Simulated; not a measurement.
## Thermal expansion of Mo in the bcc (W type) structure

Method: the quasi-harmonic free energy, PBEsol functional, plane-wave PAW; phonon mesh 4×4×4, k mesh 16×16×16. The run noted for some of its cells that some bands missed the eigensolver's tolerance. The pressure is 5 GPa. The structure is held there; whether it is the stable one at that pressure was not tested.

```
T (K)  α_L (10⁻⁶/K)  C_P (J/mol/K)  bulk modulus B_T (GPa)     γ
-----  ------------  -------------  ----------------------  ----
100             2.5           13.2                     298  1.56
200             4.2           21.3                     295  1.60
300             4.7           23.6                     293  1.60
400             4.9           24.7                     290  1.61
500             5.1           25.3                     288  1.61
600             5.2           25.7                     285  1.61
700             5.3           26.1                     282  1.61
800             5.4           26.4                     279  1.61
900             5.5           26.8                     277  1.61
1000            5.6           27.1                     274  1.61
```

```json
{
  "conventional lattice constants at 300 K": "a = 3.116 Å",
  "entropy at 300 K": "28.1 J/(mol K)",
  "adiabatic bulk modulus at 300 K": "295 GPa",
  "bulk_modulus_without_vibrations": "301 GPa",
  "zero_point_volume_expansion": "0.22 %"
}
```

Zero-point expansion and the electrons' thermal free energy are included. Anharmonicity beyond the volume dependence of harmonic modes is not.

No phase change or melting is allowed for: the numbers belong to this structure as given.

The PAW data sets were generated under PBE and serve the other functionals too.
